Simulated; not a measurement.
The reference is a fluorite-like ordered polymorph of BiOF (space group P4/nmm, No. 129; a = 3.9701 Å, c = 5.7444 Å), with O and F in alternate flat layers between the Bi atoms. It isn't the known matlockite-type (PbFCl-type) BiOF, which has the same space group.

Levels (PAW): PBEsol (420 eV, without spin-orbit coupling); HSE06 (420 eV, without spin-orbit coupling).

The geometry is relaxed with PBEsol.

```
Property           Value
---------------  -------
PBEsol band gap  2.55 eV
```

With HSE06 at the same geometry, the band gap goes up by 1.29 eV, from 2.55 eV to 3.84 eV.

Single points use the geometry relaxed with PBEsol. HSE06 was sampled on its mesh, a few special points and the semilocal edge points, so its gap is an upper bound. Spin-orbit coupling, missing from the scalar runs, can matter with Bi. Stability against distortions was not tested. The base started in Pmn2_1 and relaxed to P4/nmm at this level.
